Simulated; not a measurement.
Take HfC in the rock salt structure (space group Fm-3m, No. 225; a = 4.651 Å; relaxed with 0.1 eV smearing) as the base. Axes: x, y, z lie along the cube axes.

Calculations: PBE, PAW, 420 eV (spin-orbit coupling left out).

One change was made to it. Results:

The space group goes from Fm-3m (No. 225) to I4/mmm (No. 139); the energy is nearly the same; the shortest interatomic distance is nearly the same (2.325 Å against 2.326 Å in the base).

**Question.** Which of these changes matches the shifts?
(A) isotropic strain −0.45 %
(B) uniaxial strain ε_yy = −1.02 %
(C) 0.5 GPa uniaxial tension along z

**Answer.** C, 0.5 GPa uniaxial tension along z. The strain response (xx, yy, zz) is (−0.02, −0.02, +0.11) %, too small to move the shortest distance much; the uniaxial strain ε_yy = −1.02 % shortens it to 2.302 Å. For comparison, the space group in the other runs: isotropic strain −0.45 % gives Fm-3m (No. 225); uniaxial strain ε_yy = −1.02 % gives I4/mmm (No. 139).

Only the symmetry that the load breaks is released, and stability is untested.
